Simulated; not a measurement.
Model: Si(100) 2x1 dimer surface, one row of 4 dimers, 5 layers, bottom layer H-capped and fixed, every top atom capped by H; cell 7.7 x 15.3 Å; two neighbouring H replaced by SH; about 7 Å thick over its heavy atoms, 24 atoms held; the lower dihydride is canted and the layers over it are shifted sideways by a few tenths of an Å, alike in all states. Calculation: PBE-D3(BJ) (plane waves to 420 eV, PAW). k mesh 2 x 1 x 1. The slab states were run without spin polarisation. A thicker slab, a larger cell or a denser mesh can move such energies by a tenth of an eV or more. All energies are electronic energies at 0 K, without vibrations. Relaxed states are local minima reached from one prepared geometry each.

End state of this step: TMA, bound to one S-H group, takes the H of a neighbouring group, which it binds too. Atoms near the product:

```
atom    x (Å)  y (Å)   z (Å)
------  -----  -----  ------
Si(3)   4.064  4.438   7.586
H(30)   1.216  4.365   9.012
H(31)   4.549  4.370   8.998
S(62)   4.841  8.720   9.588
H(63)   3.925  7.986  10.274
S(64)   1.072  8.686   9.700
H(65)   2.395  6.474  11.162
Al(a0)  6.899  7.601  10.516
C(a1)   2.897  5.684  11.735
H(a2)   2.204  5.290  12.488
H(a3)   3.781  6.090  12.239
H(a4)   3.197  4.877  11.057
C(a5)   6.661  8.299  12.341
H(a6)   5.719  7.951  12.791
H(a7)   7.480  7.941  12.984
H(a8)   6.667  9.397  12.384
C(a9)   6.708  5.695  10.127
H(a10)  5.773  5.315  10.560
H(a11)  6.707  5.445   9.059
H(a12)  7.537  5.143  10.593
```

Question: What energy does it take to move CH4 into the gas, one a cell, with the surface relaxed behind it, and what are its closest contacts before it leaves?

Answer: 0.19 eV. Its closest contact to the surface is H(65) to H(63) at 2.33 Å; no covalent or hydrogen bond holds it, so it is physisorbed.

Here TMA is trimethylaluminium monomer, Al(CH3)3.
